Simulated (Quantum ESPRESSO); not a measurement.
## Zone-centre phonon calculation of AgIr (P-6m2, 2 atoms in the cell) at several settings

```xyz
2
Lattice="2.7574 0.0000 0.0000 -1.3787 2.3879 0.0000 0.0000 0.0000 4.8930" Properties=species:S:1:pos:R:3 pbc="T T T"
Ag     0.0000     0.0000     2.4465
Ir     1.3787     0.7960     0.0000
```

Base: LDA (PW92), PseudoDojo standard norm-conserving (LDA) pseudopotentials (Quantum ESPRESSO). Its settings: ecutwfc = 90 Ry; occupations = smearing; smearing = cold; degauss = 0.0036749 Ry; potentials = {Ag: Ag.upf, Ir: Ir.upf}; K_POINTS = automatic 9 9 5 0 0 0; conv_thr = 1e-10 Ry; mixing_beta = 0.5. Starting volume 16.11 Å³ per atom.

Each line gives the change from the base single point and the result:

- conv_thr: 1e-10 Ry → 7.3e-06 Ry; ph.x.tr2_ph: default → 1e-14; ph.x.fildyn: default → dyn.G; dynmat.x.fildyn: default → dyn.G; dynmat.x.asr: default → simple: zone-centre frequencies (cm⁻¹; negative means imaginary) 0, 0, 0, 50, 50, 157.
- K_POINTS: automatic 9 9 5 0 0 0 → automatic 5 5 3 0 0 0; ph.x.tr2_ph: default → 1e-14; ph.x.fildyn: default → dyn.G; dynmat.x.fildyn: default → dyn.G; dynmat.x.asr: default → simple: pressure -16.90 GPa; zone-centre frequencies (cm⁻¹; negative means imaginary) 0, 0, 0, 62, 62, 156.
- ph.x.tr2_ph: default → 1e-14; ph.x.fildyn: default → dyn.G; dynmat.x.fildyn: default → dyn.G; dynmat.x.asr: default → simple: zone-centre frequencies (cm⁻¹; negative means imaginary) 0, 0, 0, 50, 50, 157.

The starting cell comes from a database of computed structures (which also holds hypothetical and non-ambient phases and stackings), without a prior relaxation at this level. Spin polarisation is off. In the base run, with a pressure of about -16 GPa the cell is away from its equilibrium volume at this level.

Frequencies belong to this unrelaxed cell. The soft pair depends on the k-mesh (62 cm⁻¹ at 5 5 3, 50 cm⁻¹ at 9 9 5), and no denser mesh was run to show that it is converged.
